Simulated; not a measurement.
Surface energy of faces of diamond in PBE and in r2SCAN, in the program (plane waves, PAW). Symmetric slabs relaxed with PBE from ideal cuts in 1x1 cells (the lowest computed cut of each face, without spin polarisation, though dangling bonds on such unreconstructed faces can carry moments; real faces may reconstruct in larger cells); r2SCAN values are single points on them, with the bulk at the same level. No spin-orbit coupling, no U.

```csv
face,PBE (J/m²),r2SCAN (J/m²)
(100),8.46,9.00
(110),5.16,5.56
(111),5.67,6.14
(210),5.70,6.13
(211),5.98,6.43
(221) (4 C–C bonds broke),4.66,5.13
(310),6.89,7.35
(311),6.78,?
(320),5.58,6.02
```

Q: Fit a straight line y = a·x + b by least squares to the 8 complete rows (x: PBE (J/m²); y: r2SCAN (J/m²)).

A: the means are x̄ = 6.0125 and ȳ = 6.4700; Σ(x − x̄)² = 9.7194 and Σ(x − x̄)(y − ȳ) = 9.9677, so a = 1.026 and b = ȳ − a·x̄ = 0.304. The largest residual is 0.047.

Q: What does the line predict for the withheld row, (311), and what did the calculation give?

A: the line gives 7.26; the calculation gave 7.33, a miss of 0.07, larger than any residual of the fitted rows.

The program is an electronic-structure code.
